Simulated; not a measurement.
A 118-atom cell of Li vacancy + Li vacancy + Yb on the Li site in ferroelectric LiNbO3, charge 0, off equilibrium (a step of a relaxation). Calculation: PBE, PAW (plane waves to 420 eV). 2×2×2 Γ-centred k-points, spin-polarised from a moment of 1 μB. The relaxation began from host sites, with small random moves.

```
118
Lattice="-5.191 8.990 0.000 10.381 0.000 0.000 0.000 0.000 -14.015" Properties=species:S:1:pos:R:3 pbc="T T T"
Li    -0.001    -0.007    -3.059
Li     0.011     0.055   -10.103
Li     2.599     1.482    -5.378
Li     2.596     1.463   -12.421
Li    -0.002     2.986    -0.745
Li     0.022     3.007    -7.742
Nb    -0.047     0.007    -6.950
Nb    -0.004    -0.016   -14.031
Nb     2.592     1.507    -2.332
Nb     2.577     1.360    -9.313
Nb    -0.005     2.991    -4.650
Nb    -0.069     2.991   -11.739
O      1.952     0.046    -3.780
O      3.253     0.013   -10.808
O      1.554     0.106    -8.422
O      3.602     0.180    -1.465
O      0.942     1.282    -1.450
O      4.247     1.272    -8.459
O     -0.644     1.525   -13.152
O      0.652     1.554    -6.120
O      1.035     1.724   -10.805
O      4.185     1.681    -3.786
O      1.659     2.792    -3.789
O      3.574     2.689   -10.838
O      1.987     2.999    -8.497
O      3.236     3.039    -1.449
O     -1.567     3.160    -6.107
O      1.580     3.176   -13.091
O     -0.970     4.196   -13.171
O      0.944     4.279    -6.117
Li     5.186     0.004    -3.058
Li     5.153    -0.018   -10.073
Li     7.777     1.513    -5.374
Li     7.784     1.502   -12.425
Li     5.191     3.002    -0.721
Li     5.187     3.011    -7.725
Nb     5.236    -0.006    -6.973
Nb     5.176    -0.019   -14.024
Nb     7.780     1.487    -2.328
Nb     7.793     1.508    -9.302
Nb     5.210     2.997    -4.654
Nb     5.260     2.943   -11.730
O      7.143     0.048    -3.777
O      8.458     0.076   -10.828
O      6.737     0.252    -8.446
O      8.800     0.160    -1.446
O      6.130     1.284    -1.459
O      9.464     1.286    -8.450
O      4.545     1.540   -13.145
O      5.830     1.563    -6.111
O      6.220     1.643   -10.793
O      9.375     1.668    -3.772
O      6.852     2.792    -3.765
O      8.694     2.772   -10.802
O      7.130     3.045    -8.449
O      8.429     3.030    -1.462
O      3.607     3.151    -6.115
O      6.784     3.161   -13.161
O      4.235     4.259   -13.099
O      6.144     4.276    -6.131
Li    -2.600     4.497    -3.062
Li    -2.615     4.489   -10.043
Li    -0.003     5.983    -5.370
Li    -2.591     7.487    -0.749
Li    -2.603     7.474    -7.673
Nb    -2.564     4.492    -6.993
Nb    -2.588     4.500   -14.037
Nb     0.004     5.993    -2.323
Nb    -0.093     6.080    -9.377
Nb    -2.589     7.505    -4.662
Nb    -2.586     7.467   -11.704
O     -0.636     4.532    -3.775
O      0.543     4.524   -10.790
O     -1.050     4.676    -8.464
O      1.020     4.665    -1.453
O     -1.658     5.783    -1.471
O      1.554     5.622    -8.554
O     -3.235     6.033   -13.152
O     -1.945     6.027    -6.104
O     -1.700     6.148   -10.731
O      1.585     6.166    -3.778
O     -0.946     7.279    -3.778
O      0.967     7.302   -10.732
O     -0.664     7.581    -8.445
O      0.643     7.538    -1.462
O     -4.186     7.677    -6.102
O     -1.075     7.731   -13.155
O     -3.557     8.760   -13.140
O     -1.641     8.781    -6.122
Li     2.594     4.505    -3.059
Yb     2.593     4.488   -10.188
Li     5.218     5.996    -5.371
Li     5.229     5.988   -12.449
Li     2.596     7.485    -0.723
Nb     2.619     4.508    -6.916
Nb     2.585     4.502   -14.014
Nb     5.194     5.990    -2.339
Nb     5.274     6.085    -9.328
Nb     2.593     7.497    -4.664
Nb     2.575     7.573   -11.708
O      4.546     4.532    -3.785
O      5.777     4.510   -10.802
O      4.141     4.668    -8.525
O      6.197     4.659    -1.458
O      3.549     5.777    -1.456
O      6.874     5.785    -8.426
O      2.078     6.045   -13.118
O      3.279     5.986    -6.021
O      3.654     6.254   -10.803
O      6.784     6.175    -3.781
O      4.242     7.282    -3.780
O      6.117     7.306   -10.825
O      4.644     7.558    -8.466
O      5.835     7.524    -1.455
O      0.958     7.665    -6.026
O      4.172     7.666   -13.109
O      1.651     8.802   -13.151
O      3.551     8.820    -6.015
```

Problem. Which atoms (counted from 1) feel the largest forces, and how much energy is released by the end of this relaxation?

Solution. 
```json
[
 {"atom": "Nb69", "Fx": "-0.07", "Fy": "-0.79", "Fz": "0.13", "size (eV/Å)": "0.80"},
 {"atom": "Nb95", "Fx": "-0.12", "Fy": "0.51", "Fz": "-0.58", "size (eV/Å)": "0.78"},
 {"atom": "Nb100", "Fx": "-0.60", "Fy": "0.20", "Fz": "-0.05", "size (eV/Å)": "0.63"},
 {"atom": "O15", "Fx": "0.47", "Fy": "0.17", "Fz": "-0.24", "size (eV/Å)": "0.55"},
 {"atom": "Nb71", "Fx": "0.27", "Fy": "-0.18", "Fz": "-0.43", "size (eV/Å)": "0.54"}
]
```
Relaxation lowers the energy by 0.36 eV.
